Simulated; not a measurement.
One hop of the Te vacancy in BeTe (F-43m), charge state +2

System: Te vacancy in BeTe (F-43m) (charge state +2). Computed with PBE, PAW (plane waves to 420 eV).

Cell of 64 host sites held at the relaxed PBE lattice; the Γ point alone; Fermi-Dirac width 0.01 eV, spin-restricted; finite-size errors left in. Energies are static. Spin-orbit coupling is left out. The charge state is imposed; whether it is stable for some Fermi level was not computed. Forms of the defect that were not tried may lie lower.

Barriers: single points on a 2×2×2 k-point mesh shifted by half a step at the bands' geometries (they differ from the bands' own by up to 0.32 eV, and are uncertain by about as much).

```csv
Route,Start site over the lowest site run (eV),Hop (Å),Forward barrier (eV),Backward barrier (eV),Neighbours at the start,Neighbours at the saddle,Saddle order,"Forward, on the band's own sampling (eV)"
one Te atom jumps into the vacancy from a nearby Te site,0.00,4.05,2.17,2.17,"Be at 2.36, 2 Be at 2.45, Be at 2.48 Å","Be at 2.29, Be at 2.90, Be at 2.96 Å",not checked,1.86
```

Paths come from CI-NEB runs.
